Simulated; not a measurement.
# A computed series for AlN: response to strain

The reference is AlN in the zinc blende structure (space group F-43m, No. 216; a = 4.403 Å). Axes: x, y, z lie along the cube axes.

Strains are applied to the cell and any free atomic positions relax; under biaxial strain the out-of-plane vector relaxes too.

Level of theory: PBE/PAW, spin-orbit coupling left out.

Notes on the quantities. energy relative to the base: free energy F.

```json
[
 {"case": "base", "energy relative to the base": "0 meV/atom", "smallest direct gap": "3.98 eV", "gap character": "–", "ratio −ε⊥/ε∥": "–"},
 {"case": "biaxial strain −3.00 %, plane normal [001], relaxed out of plane", "energy relative to the base": "+18 meV/atom", "smallest direct gap": "4.14 eV", "gap character": "indirect, S₀–Γ (75 % along) → X", "ratio −ε⊥/ε∥": "0.98"},
 {"case": "biaxial strain −2.50 %, plane normal [001], relaxed out of plane", "energy relative to the base": "+12 meV/atom", "smallest direct gap": "4.11 eV", "gap character": "indirect, k = (0, 0.154, -0.077) in the run's primitive reciprocal basis → X", "ratio −ε⊥/ε∥": "1.00"},
 {"case": "biaxial strain −2.00 %, plane normal [001], relaxed out of plane", "energy relative to the base": "+7.7 meV/atom", "smallest direct gap": "4.08 eV", "gap character": "indirect, k = (0, 0.154, -0.077) in the run's primitive reciprocal basis → X", "ratio −ε⊥/ε∥": "1.01"},
 {"case": "biaxial strain −1.00 %, plane normal [001], relaxed out of plane", "energy relative to the base": "+1.9 meV/atom", "smallest direct gap": "4.03 eV", "gap character": "indirect, Γ → X", "ratio −ε⊥/ε∥": "1.03"},
 {"case": "biaxial strain +0.50 %, plane normal [001], relaxed out of plane", "energy relative to the base": "+0.4 meV/atom", "smallest direct gap": "3.91 eV", "gap character": "indirect, Γ → M", "ratio −ε⊥/ε∥": "–"},
 {"case": "biaxial strain +1.00 %, plane normal [001], relaxed out of plane", "energy relative to the base": "+1.7 meV/atom", "smallest direct gap": "3.84 eV", "gap character": "indirect, Γ → M", "ratio −ε⊥/ε∥": "1.08"},
 {"case": "biaxial strain +1.50 %, plane normal [001], relaxed out of plane", "energy relative to the base": "+3.9 meV/atom", "smallest direct gap": "3.77 eV", "gap character": "indirect, Γ → M", "ratio −ε⊥/ε∥": "1.10"},
 {"case": "biaxial strain +2.00 %, plane normal [001], relaxed out of plane", "energy relative to the base": "+6.8 meV/atom", "smallest direct gap": "3.71 eV", "gap character": "indirect, Γ → M", "ratio −ε⊥/ε∥": "1.11"},
 {"case": "biaxial strain +2.50 %, plane normal [001], relaxed out of plane", "energy relative to the base": "(withheld)", "smallest direct gap": "(withheld)", "gap character": "indirect, Γ → M", "ratio −ε⊥/ε∥": "(withheld)"}
]
```

### Question
Fill in the withheld entries from the trend.

### Answer

- biaxial strain +2.50 %, plane normal [001], relaxed out of plane, energy relative to the base: +11 meV/atom
- biaxial strain +2.50 %, plane normal [001], relaxed out of plane, smallest direct gap: 3.65 eV
- biaxial strain +2.50 %, plane normal [001], relaxed out of plane, ratio −ε⊥/ε∥: 1.13

No phonon test of stability was made. This is not the structure that AlN has at room temperature and ambient pressure. k-point labels follow each cell's own Brillouin zone.
